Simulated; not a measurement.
Some atoms of an NVE trajectory of TiC (rock salt; ideal stoichiometry), cell Ti32C32, with the crystal as the starting point [in the run: it stayed crystalline; mean temperature 1723 K (target 1700 K); density 4.64 g/cm³, volume +6 % from the start crystal's; mean pressure -0.4 GPa against a target of 0]; time step 1.5 fs, velocity Verlet. Calculation: PBE (plane waves, PAW). On the run's last frame a denser k-mesh moved the forces by 0.134 eV/Å rms, the static pressure by -0.28 GPa and the free energy by -12 meV/atom, which is about how far such values are converged.

| atom | mass (u) | x y z (Å) | v (Å/fs) | F (eV/Å) |
|---|---|---|---|---|
| Ti8 | 47.867 | 2.08651 2.42316 0.16040 | 0.001667 0.008391 0.005235 | -0.3284 -1.1848 2.9432 |
| C25 | 12.011 | 2.19397 4.66354 4.70937 | -0.010037 0.001676 -0.008611 | -1.1527 -0.7227 0.7547 |
| Ti37 | 47.867 | 4.21477 0.17492 0.22422 | -0.004806 -0.009110 -0.002819 | 1.8851 -0.6100 0.9389 |
| C49 | 12.011 | 6.35681 4.66437 0.25513 | 0.005474 0.008827 -0.017959 | 1.0619 -2.0856 -0.2128 |
| Ti55 | 47.867 | 6.52346 4.46931 2.53113 | -0.001649 0.001295 -0.005426 | -1.8599 2.3280 -1.6980 |
| C59 | 12.011 | 4.39348 4.61253 6.79964 | -0.019291 -0.002954 -0.021890 | -0.9300 -1.2177 0.1934 |
| C60 | 12.011 | 4.37447 6.85742 4.78111 | -0.009589 -0.007075 -0.019499 | -0.9551 -2.4221 -0.4341 |
| Ti61 | 47.867 | 4.39990 4.42550 4.57775 | -0.001398 -0.000617 0.006800 | -2.9482 1.5259 0.9745 |

Give their positions one step later.

x' = x + vΔt + FΔt²/(2m), with 1 eV/(Å·u) = 0.0096485 Å/fs².
```json
[
 {"atom": "Ti8", "x' y' z' (Å)": "2.08893 2.43547 0.16892"},
 {"atom": "C25", "x' y' z' (Å)": "2.17788 4.66540 4.69713"},
 {"atom": "Ti37", "x' y' z' (Å)": "4.20799 0.16112 0.22021"},
 {"atom": "C49", "x' y' z' (Å)": "6.36599 4.67572 0.22799"},
 {"atom": "Ti55", "x' y' z' (Å)": "6.52057 4.47178 2.52261"},
 {"atom": "C59", "x' y' z' (Å)": "4.36370 4.60700 6.76698"},
 {"atom": "C60", "x' y' z' (Å)": "4.35923 6.84462 4.75147"},
 {"atom": "Ti61", "x' y' z' (Å)": "4.39713 4.42492 4.58817"}
]
```
